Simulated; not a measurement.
Take SrTiO$_{3}$ in the cubic perovskite structure (space group Pm-3m, No. 221; a = 3.936 Å) as the base. Axes: x, y, z lie along the cube axes.

Calculations: PBE (PAW; 420 eV plane waves; no spin-orbit coupling).

Strains are applied to the cell and any free atomic positions relax; under biaxial strain the out-of-plane vector relaxes too; under stress the whole cell relaxes.

One change was made to it. Results:

The smallest direct gap drops by 0.12 eV (2.20 eV → 2.08 eV); the energy grows by 6.5 meV/atom; the band gap decreases by 0.08 eV, from 1.84 eV to 1.76 eV.

Task: What was done to the base?
(A) strain tensor (xx, yy, zz, yz, xz, xy) = (+1.34, −1.70, +0.83, +0.64, −0.08, −0.89) %
(B) biaxial strain +2.56 %, plane normal [001], relaxed out of plane
(C) uniaxial stress, 8 GPa compression along x

Result: A, strain tensor (xx, yy, zz, yz, xz, xy) = (+1.34, −1.70, +0.83, +0.64, −0.08, −0.89) %. For comparison, the band gap in the other runs: uniaxial stress, 8 GPa compression along x gives 1.82 eV; biaxial strain +2.56 %, plane normal [001], relaxed out of plane gives 1.72 eV.

Stability under load was not tested beyond the relaxation. All final runs are without spin polarisation. Many cubic perovskites are stable only at high temperature; tilts and polar distortions were not tested.
